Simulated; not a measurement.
diamond-type C, (110) cell, strained to BN (held in plane at the lattice of BN): strain +1.49 and +1.49 % in plane, -0.18 % along the normal after relaxing.

```xyz
4
Lattice="2.5630 0.0000 0.0000 0.0000 3.6247 0.0000 0.0000 0.0000 2.5209" Properties=species:S:1:pos:R:3 pbc="T T T"
C      0.0000     0.0003     0.0000
C      1.2815     0.9059     0.0000
C      1.2815     1.8126     1.2604
C      0.0000     2.7182     1.2604
```

Values marked by level come from PBE (plane waves to 420 eV, PAW); r2SCAN (plane waves to 500 eV, PAW); HSE06 (plane waves to 420 eV, PAW). Geometries and values that name no level are of the first. Spin–orbit coupling is left out; PBE gaps are too small against experiment. Its k-point mesh 12×9×12, Fermi–Dirac width 0.01 eV. HSE06 ran on meshes of its own (8×6×8); its edges and gaps are taken over the mesh and over extra points off it, mostly where PBE has its edges.

All levels ran on one geometry.

```
level      mesh  gap (eV)  valence edge over the mean potential (eV)  conduction edge (eV)
------  -------  --------  -----------------------------------------  --------------------
PBE     12×9×12      3.95                                      10.74                 14.69
r2SCAN  12×9×12      4.15                                      10.71                 14.87
HSE06     8×6×8      5.10                                      10.11                 15.21
```
